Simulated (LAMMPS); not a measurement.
Atomistic model of a symmetric tilt boundary about [1-10] in Cu (fcc), boundary plane (111) of one grain on (-1-11) of the other.

All values are model results, not measurements: classical force field (static), pair style eam/alloy, file CuNi.eam.alloy (LAMMPS).

Starting crystal:

```cif
data_Cu4
_chemical_formula_sum 'Cu4'
_space_group_name_H-M_alt 'Fm-3m'
_space_group_IT_number 225
_space_group_name_Hall '-F 4 2 3'
_cell_length_a 3.61500
_cell_length_b 3.61500
_cell_length_c 3.61500
_cell_angle_alpha 90.000
_cell_angle_beta 90.000
_cell_angle_gamma 90.000
loop_
_atom_site_label
_atom_site_type_symbol
_atom_site_symmetry_multiplicity
_atom_site_Wyckoff_symbol
_atom_site_fract_x
_atom_site_fract_y
_atom_site_fract_z
_atom_site_occupancy
Cu1 Cu 4 a 0.00000 0.00000 0.00000 1
```

Question: Predict the disorientation (full cubic symmetry), the largest excess energy of an atom, the boundary energy (lowest found).

Answer: disorientation (full cubic symmetry): 60.00 °; largest excess energy of an atom: 0.0039 eV; boundary energy (lowest found): 0.022 J/m².
